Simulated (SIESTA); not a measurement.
# Several settings converged on CuZn (P4mm, 2 atoms in the cell)

```xyz
2
Lattice="2.9411 0.0000 0.0000 0.0000 2.9411 0.0000 0.0000 0.0000 2.9411" Properties=species:S:1:pos:R:3 pbc="T T T"
Zn     1.4706     1.4706     1.5206
Cu     0.0000     0.0000     0.0000
```

Base method: GGA PBE, numerical atomic orbitals TZP, PseudoDojo PBE standard norm-conserving potentials (rewritten from UPF to PSML) (SIESTA).

Base settings: XC.functional = GGA; XC.authors = PBE; potentials = PseudoDojo PBE standard; PAO.BasisSize = TZP; PAO.EnergyShift = 0.01 Ry; MeshCutoff = 300 Ry; kgrid.MonkhorstPack = 4 4 4; OccupationFunction = MP; OccupationMPOrder = 0; ElectronicTemperature = 0.1 eV.

**The setting MeshCutoff (real-space grid)**

The second cell is the first with its lattice scaled by 0.98.

The k-mesh stays at the base's, so the ladder's end is converged at best in this setting alone.

Only quantities that move along the ladder and can be compared are tabulated.

```csv
MeshCutoff,free energy less the last step's (meV/atom),energy of the compressed cell less the first (meV/atom),pressure (GPa),largest difference of a force vector from the last step's (eV/Å)
135 Ry (184 Ry used),-9.54,1.50,-3.76,0.081
255 Ry (288 Ry used),-2.05,2.12,-3.41,0.012
450 Ry (511 Ry used),-0.15,2.56,-4.76,0.022
600 Ry (736 Ry used),0.00,2.84,-4.49,0.000
```

Coarsest MeshCutoff that holds the free energy within 1 meV/atom of the last step, with all finer ones: 450 Ry (511 Ry used); the step before is off by 2.1 meV/atom.

Coarsest MeshCutoff that holds the pressure within 1 GPa of the last step, with all finer ones: 450 Ry (511 Ry used); the step before is off by 1.1 GPa.

Coarsest MeshCutoff that holds the forces within 0.02 eV/Å: not settled: the last two steps still differ by 0.022 eV/Å, over half the tolerance, so the ladder does not show it.

**The setting basis size**

Level: DFT, GGA PBE, numerical atomic orbitals TZDP, PseudoDojo PBE standard norm-conserving potentials (rewritten from UPF to PSML).

Moved along: PAO.BasisSize.

The second cell is the first with its lattice scaled by 0.98.

The k-mesh and MeshCutoff stay at the base's, so the ladder's end is converged at best in this setting alone.

The sets are ordered by size and need not be nested.

Only quantities that move along the ladder and can be compared are tabulated.

```csv
basis (functions),energy of the compressed cell less the first (meV/atom),pressure (GPa),largest difference of a force vector from the last step's (eV/Å)
SZ (20),296.06,55.45,0.071
SZP (26),-41.38,-13.85,0.061
DZ (32),19.93,-1.73,0.100
DZP (38),8.27,-3.39,0.008
TZP (50),2.24,-4.89,0.005
TZDP (56),-2.06,-5.65,0.000
```

Coarsest basis (functions) that holds the energy of the compressed cell less the first within 2 meV/atom: not settled: the last two steps still differ by 4.3 meV/atom, over half the tolerance, so the ladder does not show it.

Coarsest basis (functions) that holds the pressure within 1 GPa: not settled: the last two steps still differ by 0.77 GPa, over half the tolerance, so the ladder does not show it.

Coarsest basis (functions) that holds the forces within 0.02 eV/Å of the last step, with all finer ones: DZP (38); the step before is off by 0.100 eV/Å.

On the base run: the starting cell has typed, rounded lattice constants, without a prior relaxation at this level. Its lattice was rescaled by up to half a per cent. One atom was moved a little off its site on purpose. Spin polarisation is off. Values carry the incompleteness of an atom-centred basis. In the base run, with a pressure of about -5 GPa the cell is away from its equilibrium volume at this level. Without a gap this k-mesh is coarse (it stands for a supercell whose shortest vector is 12 Å).

Left out of this page: 1 run of the series outside the window shown, repeating another row's setting, or not comparable.
